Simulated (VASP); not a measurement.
## ZrN: energy against strain

ZrN (rock salt, Fm-3m, 11.807 Å³/atom and stress up to 0.07 GPa in the relaxed cell, cube axes along x, y and z) under a strain ε along a cube axis (axis z), the other axes held. PBEsol in VASP (plane waves, PAW), 600 eV, 16×16×16 Γ-centred mesh, Methfessel-Paxton smearing 0.10 eV; ions are relaxed, or left where forces stay under 0.02 eV/Å, within the symmetry of each cell.

Here s stands for strain and y for E less E0.

```
strain (%)  E less E0 (meV/atom)
----------  --------------------
-3.00                          ?
-1.50                       5.23
-1.00                       2.34
-0.50                       0.61
0.00                        0.00
0.50                        0.45
1.00                        1.89
1.50                        4.29
```

Taking a parabola for y over the 7 complete rows: Least squares gives y = 0.000 - 0.2771·s + 2.1152·s². Residuals (row less fit): 0.055, -0.052, -0.057, 0.000, 0.060, 0.052, -0.054; standard error 0.067 (degrees of freedom: 4). Twice the quadratic coefficient over the volume, 2 × 2.1152 meV × 10⁴ × 0.1602 / 11.807 Å³, is the elastic constant C11 = about 570 GPa.

Task: What does the fit predict for y at s = -3.00, and how far is the calculated value from it?

Result: y = 0.000 - 0.2771 × (-3.0) + 2.1152 × (-3.0)² = 19.868 meV/atom. The calculation gives 21.78 meV/atom, 1.912 meV/atom above the prediction (8.8 % of the range of y in the table). The row lies outside the fitted rows, so this is an extrapolation. From the scatter of the fitted rows alone, a prediction at this place has a standard error of 0.258 meV/atom, so the miss is 7.4 times that.

A polynomial of degree 3 through the 12 other runs of the series gives 21.60 there, so most of the miss is curvature that the fit leaves out. In a metal these values are sensitive to mesh and smearing; energies are taken to zero smearing, stresses follow the free energy. The runs aren't spin-polarised. For ZrN: the electron count is odd and the run is not spin-polarised, which forces a metal. Rows are the converged runs of the series near zero and its far end, less any whose ions stayed unrelaxed beside relaxed ones; series whose fitted rows scatter by over a few per cent of the range, as at a crossing or softening among them, aren't shown in this form. Most that stay on the fit to the last digits aren't either.
